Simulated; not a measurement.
A structure of (AlN)5/(TiN)5 rock salt (110) superlattice on AlN (AlN held in this type, which need not be the stable form) off equilibrium:

```
CELL_PARAMETERS angstrom
      2.87831     0.00000     0.00000
      0.00000     4.07052     0.00000
      0.00000     0.00000    14.93258
ATOMIC_POSITIONS crystal
  Al 0.00000 0.00000 0.00000
  N  0.00000 0.50000 0.00000
  Al 0.50000 0.50000 0.09638
  N  0.50000 0.00000 0.09638
  Al 0.00000 0.00000 0.19275
  N  0.00000 0.50000 0.19275
  Al 0.50000 0.50000 0.28913
  N  0.50000 0.00000 0.28913
  Al 0.00000 0.00000 0.38551
  N  0.00000 0.50000 0.38551
  Ti 0.50000 0.50000 0.48551
  N  0.50000 0.00000 0.48551
  Ti 0.00000 0.00000 0.58913
  N  0.00000 0.50000 0.58913
  Ti 0.50000 0.50000 0.69275
  N  0.50000 0.00000 0.69275
  Ti 0.00000 0.00000 0.79638
  N  0.00000 0.50000 0.79638
  Ti 0.50000 0.50000 0.90000
  N  0.50000 0.00000 0.90000
```

Computed with PBE (plane waves to 420 eV, PAW). Spin–orbit coupling is left out; the runs are not spin-polarised. Its k-point mesh 13×9×3, Fermi–Dirac width 0.05 eV.

Task: What forces act on the atoms (eV/Å, in the order given), and what is the pressure?

Result: 
```tsv
atom	Fx	Fy	Fz
Al1	0.000	0.000	-0.521
N2	0.000	0.000	1.640
Al3	0.000	0.000	-0.177
N4	0.000	0.000	-0.071
Al5	0.000	0.000	0.000
N6	0.000	0.000	0.000
Al7	0.000	0.000	0.177
N8	0.000	0.000	0.071
Al9	0.000	0.000	0.521
N10	0.000	0.000	-1.640
Ti11	0.000	0.000	2.608
N12	0.000	0.000	-1.897
Ti13	0.000	0.000	0.539
N14	0.000	0.000	0.092
Ti15	0.000	0.000	0.000
N16	0.000	0.000	0.000
Ti17	0.000	0.000	-0.539
N18	0.000	0.000	-0.092
Ti19	0.000	0.000	-2.608
N20	0.000	0.000	1.897
```

Pressure: 10.38 GPa.
